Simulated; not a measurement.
Ag3SI, carrier doping

Base system: Ag₃SI in the anti-perovskite structure (space group Pm-3m, No. 221; a = 4.869 Å).

Carriers are added at fixed cell with a uniform background; the Fermi–Dirac width is that of 300 K.

Calculations: PBEsol, no SOC.

Notes on the quantities. Fermi level from band edge: Fermi level relative to the doped band's edge (positive inside the band; to 0.05 eV).

| change | Fermi level from band edge | gap between the host's bands |
|---|---|---|
| undoped | – | 0.71 eV |
| electrons 3.0×10^21 cm⁻³ | +1.00 eV | 0.72 eV |
| electrons 5.0×10^21 cm⁻³ | +1.25 eV | 0.71 eV |
| electrons 1.0×10^22 cm⁻³ | +1.45 eV | 0.71 eV |
| holes 3.0×10^21 cm⁻³ | +0.25 eV | 0.76 eV |
| holes 5.0×10^21 cm⁻³ | +0.30 eV | [?] |
| holes 1.0×10^22 cm⁻³ | [?] | 0.86 eV |

Task: Complete the table.

Result: 
- holes 5.0×10^21 cm⁻³, gap between the host's bands: 0.79 eV
- holes 1.0×10^22 cm⁻³, Fermi level from band edge: +0.40 eV

Charged cell with a jellium background: band edges are those of the host's band count, energies are not comparable with the neutral cell, and many-body gap narrowing is missing. With I present, leaving out spin-orbit coupling can change the band edges. No phonon test of stability was made.
